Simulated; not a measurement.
Start from SiSe2 (space group Ibam, No. 72; a = 6.615 Å, b = 11.269 Å, c = 5.933 Å; made of chains).

(Cell as relaxed with PBE.)

Levels (PAW): PBE (420 eV, spin-orbit coupling left out); r2SCAN (500 eV, without spin-orbit coupling).

Each level relaxes its own structure.

| quantity | PBE | r2SCAN |
|---|---|---|
| volume per atom | 36.85 Å³ | ___ |
| space group | Ibam (No. 72) | ___ |
| band gap | 2.21 eV | ___ |
| gap character | indirect, Σ₀–Γ (12 % along) → k = (3/8, 3/8, -3/8) in the run's primitive reciprocal basis | ___ |

Problem. Given the PBE results, estimate those of r2SCAN.

Solution. 
- volume per atom, r2SCAN: 30.56 Å³
- space group, r2SCAN: Ibam (No. 72)
- band gap, r2SCAN: 2.31 eV
- gap character, r2SCAN: indirect, Σ₀–Γ (12 % along) → X

PBE's volume per atom lies 6.29 Å³ above r2SCAN's (20.6 %); PBE's band gap lies 0.10 eV below r2SCAN's; they disagree on the gap character; the two agree on the space group. The two levels end in clearly different cell shapes (a soft spacing or a collapse), which may drive these differences. Neither level is exact; r2SCAN is the comparison here, not a measurement.

Whether these cells are dynamically stable was not tested. No dispersion term is included, though the crystal is made of layers, chains or molecules, so its spacings can come out too wide.
